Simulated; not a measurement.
# Si: tensor shear ε_xy = +0.57 %

Start from Si in the diamond structure (space group Fd-3m, No. 227; a = 5.4703 Å). Axes: x, y, z lie along the cube axes.

Now apply this change: tensor shear ε_xy = +0.57 % (engineering shear γ = 0.0114); the atoms relax in the strained cell.

Level of theory: PBE, spin-orbit coupling left out. Settings: 10×10×10 k-points, 0.05 eV Fermi–Dirac smearing.

The volume per atom is still 20.46 Å³ and the space group becomes Imma (No. 74) (base: Fd-3m (No. 227)). The energy rises by 0.6 meV/atom and the pressure (mean of the normal stresses, compression positive) remains 0.00 GPa. The band gap shrinks by 0.05 eV to 0.56 eV and the gap character amounts to indirect, Γ → Γ–X (80 % along). The smallest direct gap decreases by 0.11 eV to 2.44 eV and the valence-band top at Γ (three highest levels, from the VBM) goes from 0.00, 0.00, 0.00 eV to 0.00, -0.05, -0.10 eV. The stress (xx, yy, zz, yz, xz, xy; compression positive) comes out as (0.00, 0.00, -0.01, 0.00, 0.00, -0.85) GPa.

Gaps are read on the SCF mesh and a high-symmetry path. Stability against distortions was not tested. k-point labels follow each cell's own Brillouin zone.
